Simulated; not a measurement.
For GaSe (P-6m2, No. 187), r²SCAN+rVV10 (plane waves, PAW) gives:

```
Item                        Value
-------------------  ------------
lattice constant a        3.755 Å
lattice parameter c      16.064 Å
cohesive energy      3.54 eV/atom
band gap                  1.43 eV
```

Q: What does HSE06 (PAW) give for the same quantities?

A: 
- lattice constant a: 3.776 Å (increases by 0.6 %)
- lattice parameter c: 17.846 Å (grows by 11 %)
- cohesive energy: 3.22 eV/atom (falls by 0.32 eV/atom)
- band gap: 2.29 eV (grows by 0.86 eV)

Changes are worked out from the printed values.

Unless a cell is named, each level is at its own relaxed cell (r²SCAN+rVV10 24.53, HSE06 27.54 Å³/atom).

Spin–orbit coupling is included only where a level's name says +SOC; with heavier elements it mostly lowers gaps and can invert bands. Density-functional gaps are differences of (generalised) Kohn–Sham levels.

Caveats: the cell comes from a level without a dispersion term, which matters for the spacing of layers, chains or molecules (HSE06). The program's density-functional and Hartree–Fock values are scalar-relativistic unless marked +SOC, with PAW data made under PBE.
